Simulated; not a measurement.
# Unnamed-code run on PbI2 (P-3m1, 3 atoms in the cell): self-consistent single point

Method: LDA (PW92), default PAW files made with PBE (plane waves; the unnamed code).

Input as run:

Unnamed-code input:
```yaml
crystal:
  lattice:
    - [4.612690, 0.000000, 0.000000]
    - [-2.306345, 3.994707, 0.000000]
    - [0.000000, 0.000000, 7.257030]
  atoms:
    - { symbol: Pb, position: [0.000000, 0.000000, 0.000000] }
    - { symbol: I, position: [0.666667, 0.333333, 0.740950] }
    - { symbol: I, position: [0.333333, 0.666667, 0.259050] }
basis:
  ecutwfc: 420.0
kpoints:
  mp_grid: { grid: [6, 6, 3] }
hamiltonian:
  xc: lda
  pseudopotentials: { kind: paw }
scf:
  occupations: { method: fixed }
output:
  forces: true
  eigenvalues: true
  stress: true
```

The program printed (abridged):

```
WARN the atoms were moved onto the symmetric positions of the space group found under crystal.symmetry.tolerance 1.0e-5 (fractional …
WARN dft: RAYON_NUM_THREADS=1 ignored (pool sized by the plan → 1); use --threads N
Pseudopotentials: kind: paw
Pseudopotential: Pb, paw, valence charge 14
Pseudopotential: I, paw, valence charge 17
Crystal: 3 atoms, lattice volume = 133.721 Å³
Basis set: ecut = 420 eV, 2635 PW (Γ)
Bands: 29, of which v1, the nominal top of the filled ones, is band 24 counted from 1 (23 counted from 0)
Symmetry: 12 space group operations
Space group: P-3m1 (ITA 164), of the structure as read, at distance tolerance 5.1e-5 Å
k-points: 17 of 108
PAW frozen core: Pb, regenerated for the run's functional, and the local potential with it
PAW frozen core: I, regenerated for the run's functional, and the local potential with it
Initial density: superposition of atomic densities (neutral atoms: chi_scale 0, normalization atom), corrected by the library's trained network
Initial wavefunctions: pseudopotential atomic-orbital guess
Eigensolver: davidson
Functional: x = slater, c = lda
SCF iter   1: F=—  HF=-26315.745664 eV  |F-HF|=—  |Δ(HF+E_count)|=         —  Δρ=3.87e-3  dr2=1.80e-2  ethr=1.77e-3  ⟨swp⟩=5.4  Hψ=1872  notcnv=0  defer=44
all-band conjugate gradients solve this SCF's bands
preconditioner: auto → Resta (q_TF=auto, 2.300 Å⁻¹)
SCF iter   2: F=—  HF=-26315.739294 eV  |F-HF|=—  |Δ(HF+E_count)|=   6.37e-3  Δρ=2.13e-3  dr2=3.24e-3  ethr=3.75e-5  ⟨swp⟩=3.2  Hψ=850  notcnv=0  defer=50
SCF iter   3: F=—  HF=-26315.738867 eV  |F-HF|=—  |Δ(HF+E_count)|=   4.27e-4  Δρ=3.90e-4  dr2=2.12e-4  ethr=6.74e-6  ⟨swp⟩=2.0  Hψ=750  notcnv=0  defer=49
SCF iter   4: F=—  HF=-26315.738844 eV  |F-HF|=—  |Δ(HF+E_count)|=   2.26e-5  Δρ=1.22e-4  dr2=2.44e-5  ethr=4.42e-7  ⟨swp⟩=2.4  Hψ=858  notcnv=0  defer=48
SCF iter   5: F=—  HF=-26315.738850 eV  |F-HF|=—  |Δ(HF+E_count)|=   6.12e-6  Δρ=2.36e-5  dr2=1.13e-6  ethr=5.08e-8  ⟨swp⟩=2.0  Hψ=594  notcnv=0  defer=43
SCF iter   6: F=—  HF=-26315.738851 eV  |F-HF|=—  |Δ(HF+E_count)|=   5.46e-7  Δρ=9.37e-6  dr2=1.56e-7  ethr=2.36e-9  ⟨swp⟩=2.0  Hψ=884  notcnv=0  defer=43
SCF iter   7: F=-26315.738851 eV  HF=-26315.738851 eV  |F-HF|=6.80e-9  |Δ(HF+E_count)|=   8.01e-8  Δρ=1.97e-6  dr2=8.04e-9  ethr=2.08e-10  ⟨swp⟩=13.8  Hψ=2972  notcnv=0
SCF 1 converged in 7 iterations: F = -26315.738851 eV  dr2 = 8.04e-9
SCF converged after 7 iterations
Free energy (F): -26315.738851 eV
Harris-Foulkes:  -26315.738851 eV  (|F-HF|=6.80e-9)
Internal energy: -26315.738851 eV  (E = F + TS)
E sigma→0 (E₀):  -26315.738851 eV
Fermi energy:    3.952628 eV
--- Per-component energies (eV) ---
  E_band       = -916.622707
  E_kinetic    = 664.964612
  E_local      = -5735.877432  (includes V_loc(G=0)·N_el)
  E_nonlocal   = 181.937513
  E_hartree    = 2766.080517
  E_xc         = -473.084307
  E_vxc        = -389.782245  (∫ρ·V_xc dr)
  E_paw        = -19418.980733  (= ΣΔE_a)
  E_vpaw       = -1170.028712  (= ΣTr[D̂ρ^β])
  E_aug_tail   = 0.000168  (compensation charges beyond the density's cutoff)
  E_ewald      = -4302.263905
  E_core_change = 1.484716  (= ΣΔE_core)
  E_smearing   = -0.000000  (= −TS)
  E_closure    = 0.000000  (closes the sum)
  Σ components = -26315.738851   (vs F -26315.738851, Δ=0.00e0)
--- Forces (eV/Å), atoms counted from 1 ---
  atom   1  Pb     0.00000000     0.00000000     0.00000000
  atom   2  I      0.00000000     0.00000000     0.25989786
  atom   3  I     -0.00000000    -0.00000000    -0.25989786
  max |Σ_I F_I| component: 5.55e-17 eV/Å
--- Stress (GPa, compression-positive) ---
       -2.018962      -0.000000      -0.000000
        0.000000      -2.018962      -0.000000
       -0.000000      -0.000000      -2.052721
  P = ⅓ Tr σ = -2.0302 GPa (-20.302 kbar)
  The stress holds the Pulay correction. Without it, at fixed plane waves, as pw.x and ABINIT print it: P = -2.0535 GPa
--- Band table (eV; the first three rows and the last of 17) ---
  k-point 0: bands = ["-39.6596", "-39.6596", "-39.6594", "-39.6594", "-39.6589", "-39.6588", "-39.6569", "-39.6569", "-39.6569", "-39.6569", "-11.9480", "-11.9480", "-11.9318", "-11.9260", "-11.9260", "-7.9773", "-7.3602", "-2.8833", "2.9863", [...]
  k-point 1: bands = ["-39.6596", "-39.6596", "-39.6595", "-39.6595", "-39.6589", "-39.6588", "-39.6569", "-39.6569", "-39.6568", "-39.6568", "-11.9480", "-11.9480", "-11.9317", "-11.9260", "-11.9260", "-7.8990", "-7.4674", "-2.7940", "2.4808", [...]
  k-point 2: bands = ["-39.6596", "-39.6596", "-39.6594", "-39.6594", "-39.6589", "-39.6588", "-39.6568", "-39.6568", "-39.6568", "-39.6568", "-11.9563", "-11.9453", "-11.9298", "-11.9269", "-11.9245", "-7.8661", "-7.3098", "-2.9632", "2.0581", [...]
  k-point 16: bands = ["-39.6596", "-39.6596", "-39.6596", "-39.6595", "-39.6587", "-39.6587", "-39.6568", "-39.6568", "-39.6568", "-39.6567", "-11.9639", "-11.9639", "-11.9232", "-11.9232", "-11.9201", "-7.2654", "-7.2654", "-3.4099", "1.3959", [...]
```

The run converged in 7 iterations.

The starting cell comes from a database of computed structures (which also holds hypothetical and non-ambient phases and stackings), without a prior relaxation at this level. Spin-orbit coupling is off. The unnamed code's pressure includes its estimate of the finite-basis (Pulay) stress.
